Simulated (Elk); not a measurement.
```xyz
1
Lattice="0.0000 2.7984 2.7984 2.7984 0.0000 2.7984 2.7984 2.7984 0.0000" Properties=species:S:1:pos:R:3 pbc="T T T"
Ca     0.0000     0.0000     0.0000
```

Level of theory: PBEsol, all-electron FP-LAPW, Elk's shipped species files, LAPW+lo basis (Elk).

The set-up and first iterations of an Elk log for Ca (Fm-3m, 1 atom in the cell):

```
│ Elk code version 10.2.4 │

All units are atomic (Hartree, Bohr, etc.)

│ Ground-state run starting from atomic densities │

Lattice vectors :
   0.000000000       5.288152895       5.288152895
   5.288152895       0.000000000       5.288152895
   5.288152895       5.288152895       0.000000000

Unit cell volume      :    295.7617489
Brillouin zone volume :   0.8386825353

Muffin-tin inner radius fraction :   0.1000000000E-01

Nuclei treated as point charges

Species :    1 (Ca)
 parameters loaded from : Ca.in
 name : calcium
 nuclear charge    :   -20.00000000
 electronic charge :    20.00000000
 atomic mass :    73057.72469
 muffin-tin radius :    2.400000000
 number of radial points in muffin-tin :    497
 atomic positions (lattice), magnetic fields (Cartesian) :
   1 :   0.00000000  0.00000000  0.00000000    0.00000000  0.00000000  0.00000000

Total number of atoms per unit cell :    1

Spin treatment :
 spin-unpolarised

   [... lines left out ...]

Muffin-tin radius times maximum |G+k| :    8.000000000
 using average radius
Maximum |G+k| for APW functions       :    3.333333333
Maximum (1/2)|G+k|²                   :    5.555555556
Maximum |G| for potential and density :    16.00000000
 potential will be trimmed for |G| > 2 gkmax
Constant for pseudocharge density :   10
Radial integration step length :    4

G-vector grid sizes :     40    40    40
Number of G-vectors :    20395

Maximum angular momentum used for
 APW functions                      :    8
 outer part of muffin-tin           :    6
 inner part of muffin-tin           :    1

Total nuclear charge    :   -20.00000000
Total core charge       :    10.00000000
Total valence charge    :    10.00000000
Total excess charge     :    0.000000000
Total electronic charge :    20.00000000

Effective Wigner radius, rₛ :    1.522677044

Number of empty states         :    4
Total number of valence states :    9
Total number of core states    :   10

Total number of local-orbitals :    8

Exchange-correlation functional :     22     0     0
 PBEsol, Phys. Rev. Lett. 100, 136406 (2008)
 gradient requirement :    1
 generalised gradient approximation (GGA)

Smearing type :    3
 Fermi-Dirac
Smearing width :   0.3674930000E-02
Effective electronic temperature (K) :    1160.451112

Mixing type :    3
 Broyden mixing, J. Phys. A: Math. Gen. 17, L317 (1984)

Kohn-Sham potential initialised from atomic data
│ Self-consistent loop started │
│ Loop number : 1 │
 total energy                :     -680.618610658
│ Loop number : 2 │
 total energy                :     -680.607108096
RMS change in Kohn-Sham potential (target) :   0.2974515653     (  0.3700000000E-15)
Absolute change in total energy (target)   :   0.1150256184E-01 (  0.3700000000E-13)
│ Loop number : 3 │
 total energy                :     -680.092962417
RMS change in Kohn-Sham potential (target) :   0.1584711835     (  0.3700000000E-15)
Absolute change in total energy (target)   :   0.5170213189     (  0.3700000000E-13)
│ Loop number : 4 │
 total energy                :     -679.756139479
RMS change in Kohn-Sham potential (target) :   0.5860519333E-01 (  0.3700000000E-15)
Absolute change in total energy (target)   :   0.4660782679     (  0.3700000000E-13)
│ Loop number : 5 │
 total energy                :     -679.622216253
RMS change in Kohn-Sham potential (target) :   0.1626709007E-01 (  0.3700000000E-15)
Absolute change in total energy (target)   :   0.2504427929     (  0.3700000000E-13)
│ Loop number : 6 │
 total energy                :     -679.583613342
RMS change in Kohn-Sham potential (target) :   0.3530651132E-02 (  0.3700000000E-15)
Absolute change in total energy (target)   :   0.1012136097     (  0.3700000000E-13)
│ Loop number : 7 │
 total energy                :     -679.572745707
RMS change in Kohn-Sham potential (target) :   0.2114478843E-03 (  0.3700000000E-15)
   [... lines left out ...]
```

**Question.** How does the run end?

**Answer.** The run stopped at its limit of 200 iterations without meeting its convergence targets. These are set below the rounding noise of double-precision arithmetic, so more iterations would hardly help. The total energy itself is steady to within a few units of its last printed digits and is usable at these settings. The log goes on:

```
Absolute change in total energy (target)   :   0.4655476005E-09 (  0.3700000000E-13)
│ Loop number : 134 │
 total energy                :     -679.571944696
   [... lines left out ...]
RMS change in Kohn-Sham potential (target) :   0.8210932157E-09 (  0.3700000000E-15)
Absolute change in total energy (target)   :   0.1507942216E-08 (  0.3700000000E-13)
│ Loop number : 198 │
 total energy                :     -679.571944696
RMS change in Kohn-Sham potential (target) :   0.7957997960E-09 (  0.3700000000E-15)
Absolute change in total energy (target)   :   0.5508127288E-09 (  0.3700000000E-13)
│ Loop number : 199 │
 total energy                :     -679.571944697
RMS change in Kohn-Sham potential (target) :   0.8059082282E-09 (  0.3700000000E-15)
Absolute change in total energy (target)   :   0.4270077625E-09 (  0.3700000000E-13)
│ Loop number : 200 │
Reached self-consistent loops maximum

Energies :
 Fermi                       :     0.108267564495
 total energy                :     -679.571944698

Density of states at Fermi energy :    33.27270382
 (states/Hartree/unit cell)

Estimated indirect band gap :   0.6364470739E-02
 from k-point      9 to k-point      6
Estimated direct band gap   :   0.2114927525E-01
 at k-point      9

Charges :
 core                        :    10.00000000
 valence                     :    10.00000000
 interstitial                :    1.907445187
 muffin-tins (core leakage)
  species :    1 (Ca)
   atom    1                 :    18.09255481     (  0.1957048745E-07)
 total in muffin-tins        :    18.09255481
 total calculated charge     :    20.00625560
 total charge                :    20.00000000
 error                       :   0.6255598081E-02

│ Self-consistent loop stopped │
```

The band gaps that the log estimates are artefacts of the coarse k-mesh: they compare levels at the mesh points only, and fcc Ca is a metal here, with a finite density of states at the Fermi energy.

The starting cell has typed, rounded lattice constants, without a prior relaxation at this level. Its lattice was rescaled by up to half a per cent. Values depend on the basis (sphere radii, cutoffs, local orbitals), which need not be converged.

The run was DFT, PBEsol, all-electron FP-LAPW, Elk's shipped species files, LAPW+lo basis. Main settings of its input:

| setting | value |
|---|---|
| xctype | 22 |
| rgkmax | 8 |
| stype | 3 |
| swidth | 0.00367493 Ha |
| ngridk | 5 5 5 |
| gmaxvr | 16 1/bohr |
| nxoapwlo | 1 |
| epspot | 3.7e-16 Ha |
| epsengy | 3.7e-14 Ha |
